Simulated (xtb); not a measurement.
xtb 6.7.1, GFN2-xTB: Nb(NMe)(Cl)(NEt2)2 (CC[N](CC)[Nb]([Cl])(=[N]C)[N](CC)CC), 37 atoms. The geometry is a generated start, not checked to be a minimum at this level.

```
Item                                                                                                           Result
------------------------  -------------------------------------------------------------------------------------------
method                                                                                                       GFN2-xTB
--acc                                                                                                     1 (default)
--etemp (K)                                                                                             300 (default)
detailed input (--input)  none: ANC optimiser, Lindh (1995) Hessian, microcycle=20, maxdispl=1.0, hlow=0.01 (default)
basis functions                                                                                                    91
valence electrons                                                                                                  86
```

Charge 0 and multiplicity 1 are set for this test and not shown to be the ground state.

The structure is relaxed from this start with --opt LEVEL for the levels crude, sloppy, loose, lax, normal, tight, vtight, extreme, once each. Up to the end of the extreme run atoms move by at most 1.00 Å along an axis.

Question: Choose the cheapest level whose final energy lies within 5 meV of that of extreme.

Answer: tight: 62 cycles against 95, ending 0.56 meV above.

| level | cycles | energy above the extreme run (meV) | gradient norm (eV/Å) |
|---|---|---|---|
| crude | 2 | 18 | 0.059 |
| sloppy | 2 | 18 | 0.059 |
| loose | 2 | 18 | 0.059 |
| lax | 4 | 16 | 0.10 |
| normal | 22 | 10 | 0.012 |
| tight | 62 | 0.56 | 0.041 |
| vtight | 95 | under 0.01 | 0.0025 |
| extreme | 95 | — | 0.0025 |
